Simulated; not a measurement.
```xyz
24
Lattice="3.4692 0.0000 0.0000 0.0000 3.4692 0.0000 0.0000 0.0000 28.6148" Properties=species:S:1:pos:R:3 pbc="T T T"
Y      0.0000     0.0000     0.0605
N      1.7346     1.7346     0.0142
Y      1.7346     1.7346     2.5043
N      0.0000     0.0000     2.5064
Y      0.0000     0.0000     4.9516
N      1.7346     1.7346     4.9469
Y      1.7346     1.7346     7.3989
N      0.0000     0.0000     7.4036
Y      0.0000     0.0000     9.8461
N      1.7346     1.7346     9.8441
Y      1.7346     1.7346    12.2899
N      0.0000     0.0000    12.3362
Zr     0.0000     0.0000    14.6851
C      1.7346     1.7346    14.7180
Zr     1.7346     1.7346    17.0129
C      0.0000     0.0000    17.0041
Zr     0.0000     0.0000    19.3225
C      1.7346     1.7346    19.3258
Zr     1.7346     1.7346    21.6427
C      0.0000     0.0000    21.6394
Zr     0.0000     0.0000    23.9523
C      1.7346     1.7346    23.9611
Zr     1.7346     1.7346    26.2801
C      0.0000     0.0000    26.2472
```

Level of theory: PBE (plane waves to 420 eV, PAW). No spin–orbit coupling. Its k-point mesh 11×11×2, Fermi–Dirac width 0.05 eV.

Problem. This cell holds two materials in layers. Name them, and give its band alignment.

Solution. A (001) superlattice of 6 layers of YN and 6 of ZrC (both in the rock salt type), in-plane lattice that of YN; the cell holds Y6N6Zr6C6. ZrC is a metal, and barriers are from its Fermi level to the edges of the other layer.
```
Item                                                                                    Value
----------------------------------------------------------------------  ---------------------
strain of bulk ZrC held on this lattice, in plane and along the normal  +4.19 %, then -1.75 %
hole barrier (PBE)                                                                    0.44 eV
electron barrier (PBE)                                                               -0.23 eV
```
